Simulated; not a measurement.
A periodic model of amorphous silicon nitride (Si30N40): The frame is taken from the quench, at a set temperature of 300 K (mean kinetic temperature of the stretch 336 K), run with the CHGNet potential and a short-range wall. N atoms were pushed apart under 1.9 Å during the dynamics, to hinder bonds among them. The volume is set by the preparation, not predicted. It is a model cell: composition and starting density were chosen by hand, and all elements were melted together. The stretch lasted under a few ps.

```yaml
crystal:
  lattice:
    - [9.26288, 0.00000, 0.00000]
    - [0.00000, 9.26288, 0.00000]
    - [0.00000, 0.00000, 9.26288]
  atoms:
    - { symbol: Si, position: [0.96330, 0.59603, 0.07612] }
    - { symbol: Si, position: [0.84606, 0.74515, 0.62156] }
    - { symbol: Si, position: [0.74669, 0.03673, 0.44047] }
    - { symbol: Si, position: [0.31342, 0.15531, 0.73026] }
    - { symbol: Si, position: [0.34462, 0.05839, 0.17632] }
    - { symbol: Si, position: [0.78319, 0.38760, 0.55642] }
    - { symbol: Si, position: [0.50906, 0.24979, 0.47760] }
    - { symbol: Si, position: [0.76677, 0.95077, 0.84178] }
    - { symbol: Si, position: [0.97661, 0.20592, 0.78791] }
    - { symbol: Si, position: [0.21847, 0.58952, 0.27427] }
    - { symbol: Si, position: [0.48077, 0.64510, 0.12738] }
    - { symbol: Si, position: [0.97565, 0.57039, 0.39347] }
    - { symbol: Si, position: [0.23905, 0.42505, 0.52160] }
    - { symbol: Si, position: [0.82700, 0.38748, 0.89034] }
    - { symbol: Si, position: [0.00413, 0.20859, 0.40150] }
    - { symbol: Si, position: [0.14043, 0.88897, 0.35781] }
    - { symbol: Si, position: [0.74843, 0.78564, 0.30556] }
    - { symbol: Si, position: [0.67571, 0.65756, 0.87882] }
    - { symbol: Si, position: [0.65428, 0.12253, 0.01032] }
    - { symbol: Si, position: [0.03517, 0.98016, 0.64678] }
    - { symbol: Si, position: [0.40128, 0.29429, 0.06026] }
    - { symbol: Si, position: [0.51182, 0.57971, 0.42455] }
    - { symbol: Si, position: [0.43760, 0.89025, 0.88472] }
    - { symbol: Si, position: [0.13688, 0.69157, 0.77167] }
    - { symbol: Si, position: [0.51577, 0.39855, 0.88568] }
    - { symbol: Si, position: [0.08002, 0.29885, 0.11700] }
    - { symbol: Si, position: [0.42934, 0.93222, 0.50894] }
    - { symbol: Si, position: [0.91494, 0.02065, 0.16148] }
    - { symbol: Si, position: [0.38960, 0.65241, 0.69166] }
    - { symbol: Si, position: [0.19246, 0.81884, 0.05886] }
    - { symbol: N, position: [0.53335, 0.54247, 0.77441] }
    - { symbol: N, position: [0.56502, 0.07486, 0.49030] }
    - { symbol: N, position: [0.34353, 0.50045, 0.38592] }
    - { symbol: N, position: [0.30501, 0.70108, 0.15990] }
    - { symbol: N, position: [0.51239, 0.15042, 0.13663] }
    - { symbol: N, position: [0.31360, 0.95707, 0.02103] }
    - { symbol: N, position: [0.08250, 0.48320, 0.16550] }
    - { symbol: N, position: [0.98777, 0.30272, 0.95235] }
    - { symbol: N, position: [0.76125, 0.85119, 0.48903] }
    - { symbol: N, position: [0.59754, 0.66381, 0.27760] }
    - { symbol: N, position: [0.86243, 0.34752, 0.71625] }
    - { symbol: N, position: [0.82312, 0.03157, 0.00207] }
    - { symbol: N, position: [0.37770, 0.27005, 0.87254] }
    - { symbol: N, position: [0.06606, 0.90616, 0.18654] }
    - { symbol: N, position: [0.34439, 0.27878, 0.57273] }
    - { symbol: N, position: [0.66998, 0.29988, 0.92882] }
    - { symbol: N, position: [0.02515, 0.79622, 0.65719] }
    - { symbol: N, position: [0.46464, 0.46354, 0.06405] }
    - { symbol: N, position: [0.58767, 0.00827, 0.86875] }
    - { symbol: N, position: [0.75563, 0.97046, 0.25468] }
    - { symbol: N, position: [0.61214, 0.41571, 0.47990] }
    - { symbol: N, position: [0.38120, 0.98438, 0.68805] }
    - { symbol: N, position: [0.81157, 0.55323, 0.96329] }
    - { symbol: N, position: [0.31084, 0.75830, 0.81576] }
    - { symbol: N, position: [0.77223, 0.78121, 0.78326] }
    - { symbol: N, position: [0.97334, 0.18825, 0.22413] }
    - { symbol: N, position: [0.13185, 0.12416, 0.74218] }
    - { symbol: N, position: [0.88228, 0.05108, 0.73227] }
    - { symbol: N, position: [0.86079, 0.57349, 0.54331] }
    - { symbol: N, position: [0.87428, 0.65895, 0.24015] }
    - { symbol: N, position: [0.32366, 0.95983, 0.35050] }
    - { symbol: N, position: [0.12547, 0.69599, 0.39032] }
    - { symbol: N, position: [0.06744, 0.71735, 0.95649] }
    - { symbol: N, position: [0.81934, 0.20977, 0.46236] }
    - { symbol: N, position: [0.45981, 0.74142, 0.54768] }
    - { symbol: N, position: [0.25381, 0.23661, 0.14870] }
    - { symbol: N, position: [0.06858, 0.37924, 0.44349] }
    - { symbol: N, position: [0.23302, 0.55426, 0.66391] }
    - { symbol: N, position: [0.06193, 0.02383, 0.46716] }
    - { symbol: N, position: [0.55836, 0.74951, 0.98284] }
```

These are PBE, scalar-relativistic without spin-orbit coupling (plane waves to 420 eV, PAW) values and carry that method's errors. Sampling: the zone centre alone; Fermi-Dirac width 0.02 eV; no spin polarisation.

**Question.** What static pressure (without the ions' kinetic part) does the frame have on this sampling and cutoff?

**Answer.** -3.88 GPa

**Question.** Predict the force on each atom.

**Answer.** 
| atom | Fx | Fy | Fz |
|---|---|---|---|
| Si1 | -1.86 | 2.89 | -0.42 |
| Si2 | 0.28 | 0.11 | -1.74 |
| Si3 | -1.11 | 0.20 | -0.51 |
| Si4 | 1.26 | 0.47 | -0.70 |
| Si5 | 0.82 | 0.54 | 0.29 |
| Si6 | 0.87 | -0.61 | -0.66 |
| Si7 | -1.24 | 0.98 | 1.40 |
| Si8 | -0.38 | 2.67 | 0.06 |
| Si9 | -0.76 | 0.04 | 0.45 |
| Si10 | 1.02 | -0.51 | -1.01 |
| Si11 | 1.06 | 0.15 | -2.29 |
| Si12 | -0.39 | 1.28 | -0.70 |
| Si13 | -0.64 | -0.15 | 1.41 |
| Si14 | 0.05 | -0.53 | 1.69 |
| Si15 | -1.75 | -1.30 | 1.35 |
| Si16 | 0.26 | 0.08 | -0.22 |
| Si17 | -0.23 | -0.82 | -0.08 |
| Si18 | -1.09 | -0.54 | 0.25 |
| Si19 | -1.86 | 0.11 | -1.13 |
| Si20 | 0.41 | 1.70 | 0.70 |
| Si21 | -1.27 | -2.01 | 2.39 |
| Si22 | 0.27 | 1.36 | 0.15 |
| Si23 | -0.26 | 0.77 | -0.29 |
| Si24 | 1.22 | 0.89 | 0.69 |
| Si25 | 0.44 | 0.93 | -1.69 |
| Si26 | -0.09 | -0.46 | -0.03 |
| Si27 | -0.33 | 0.47 | 2.18 |
| Si28 | -0.50 | -0.41 | 0.03 |
| Si29 | 1.24 | -1.22 | 1.45 |
| Si30 | -0.46 | -0.06 | 0.37 |
| N31 | 1.92 | 1.13 | -0.31 |
| N32 | 0.45 | 0.32 | -1.07 |
| N33 | 0.32 | -0.03 | -1.25 |
| N34 | 0.06 | -0.02 | -0.43 |
| N35 | -0.57 | 0.41 | -0.02 |
| N36 | -0.02 | -0.77 | -0.47 |
| N37 | 0.67 | 0.02 | 0.64 |
| N38 | -0.24 | -0.06 | -0.94 |
| N39 | 1.03 | -1.05 | 0.34 |
| N40 | -1.71 | 0.21 | 0.72 |
| N41 | 0.71 | -0.18 | 0.22 |
| N42 | 0.25 | 0.41 | 0.24 |
| N43 | 0.59 | 0.53 | -0.26 |
| N44 | 0.94 | 0.09 | -0.99 |
| N45 | 1.04 | -1.20 | -0.36 |
| N46 | 0.02 | -1.17 | 0.45 |
| N47 | 1.10 | -0.43 | 0.50 |
| N48 | 0.11 | 0.48 | -0.47 |
| N49 | 1.10 | 0.20 | 1.01 |
| N50 | 1.04 | -0.06 | 1.35 |
| N51 | -1.10 | -0.73 | 0.12 |
| N52 | -0.44 | 1.08 | -0.72 |
| N53 | 0.28 | 0.31 | -0.03 |
| N54 | -0.25 | -0.04 | 0.83 |
| N55 | -1.13 | -1.92 | -0.12 |
| N56 | 0.48 | 0.20 | -1.36 |
| N57 | 0.38 | -0.38 | -0.57 |
| N58 | -0.47 | -1.02 | -0.62 |
| N59 | -0.43 | -0.88 | -0.70 |
| N60 | 1.66 | -0.92 | 0.52 |
| N61 | -0.24 | -0.05 | -0.87 |
| N62 | -1.07 | -0.04 | 0.34 |
| N63 | -0.24 | -1.08 | 0.09 |
| N64 | 1.43 | 0.98 | 0.33 |
| N65 | 1.08 | -1.20 | -1.81 |
| N66 | -0.99 | -1.36 | 0.69 |
| N67 | 0.72 | 1.42 | 0.49 |
| N68 | -1.40 | -0.82 | -0.10 |
| N69 | -0.81 | 0.66 | -0.40 |
| N70 | -1.28 | -0.01 | 1.59 |
(forces in eV/Å)
